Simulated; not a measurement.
**Antifluorite K₂O: smallest direct gap on the k points sampled by level of theory**

No measured value is used here.

```tsv
level (code)	value (eV)
LDA	2.10
BLYP	[?]
PBE	2.24
r²SCAN	2.59
HSE06	3.47
PBE0	[?]
Hartree–Fock	10.49
```

### Question
Complete the blanks.

### Answer

- BLYP, value (eV): 2.35
- PBE0, value (eV): 4.19

At these levels the smallest gap is indirect and lower: LDA 1.61, BLYP 1.89, PBE 1.78, r²SCAN 2.13, HSE06 3.01, PBE0 3.73, Hartree–Fock 10.03 eV. Computed values are for a static lattice.  Values are at the measured cell. Cutoffs and k meshes differ between the levels. The program's density-functional and Hartree–Fock values are scalar-relativistic unless marked +SOC, with PAW data made under PBE.
